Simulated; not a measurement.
## Pd: strain along the normal

Pd (fcc, Fm-3m, 15.355 Å³/atom at rest) under an equal strain ε in the (001) plane with the normal axis free, as in a coherent film. PBE in a plane-wave DFT program (PAW, default set), 420 eV, 29×29×29 Γ-centred mesh, Fermi-Dirac smearing 0.10 eV; ions are relaxed within the symmetry of each cell.

Here s stands for strain and y for normal strain.

| strain (%) | normal strain (%) |
|---|---|
| -3.00 | ? |
| -1.50 | 2.20 |
| -1.00 | 1.46 |
| -0.50 | 0.74 |
| 0.00 | 0.00 |
| 0.50 | -0.74 |
| 1.00 | -1.48 |
| 1.50 | -2.22 |

Taking a straight line for y over the 7 complete rows: Means: s 0, y -0.006. About the means, the sum of products is -10.310 and the sum of squares of s is 7.0000; the slope is their ratio. Least squares gives y = -0.006 - 1.4729·s. Residuals (row less fit): -0.003, -0.007, 0.010, 0.006, 0.002, -0.001, -0.005; standard error 0.007 (degrees of freedom: 5). The slope, -1.47 ± 0.00, is the elastic response of the normal axis, −2C12/C11 for this plane.

### Question
What does the fit predict for y at s = -3.00, and how far is the calculated value from it?

### Answer
y = -0.006 - 1.4729 × (-3.0) = 4.413%. The calculation gives 4.38%, 0.033% below the prediction (0.5 % of the range of y in the table). The row lies outside the fitted rows, so this is an extrapolation. From the scatter of the fitted rows alone, a prediction at this place has a standard error of 0.010%, so the miss is 3.3 times that.

One order more, fitted to all 13 runs of the series, follows each within 0.01, so the miss is the next term of a smooth law. In a metal these values are sensitive to mesh and smearing; energies are taken to zero smearing, stresses follow the free energy. Rows are the converged runs of the series near zero and its far end; series whose fitted rows scatter by over a few per cent of the range, as at a crossing or softening among them, aren't shown in this form. Most that stay on the fit to the last digits aren't either.
